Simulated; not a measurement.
Al (fcc), Σ33 (225) [1-10] symmetric tilt. One Fe atom replaces one Al atom in a bicrystal of 48 atoms (one solute to 47 Å² of one boundary, a high coverage); atoms relaxed, cell held. Energies count from the site farthest from both boundaries, which lies only 3.9 Å away; negative means that the solute is drawn to the site. The cell is neutral. k-points: Γ-centred 2×11×2 mesh; occupations: Fermi-Dirac, 0.10 eV; spin-polarised, moments started parallel. Spin-orbit coupling is left out.

Sites tried, by distance from the nearest boundary plane (Å): 0.00, 0.00, 1.33, 1.40.

Problem. Does Fe segregate by PBE, and with what energy at each site?

Solution. 0.00 Å: 0.30 eV; 0.00 Å: 0.58 eV; 1.33 Å: 0.42 eV; 1.40 Å: 0.48 eV. No site tried binds it by more than 0.05 eV.
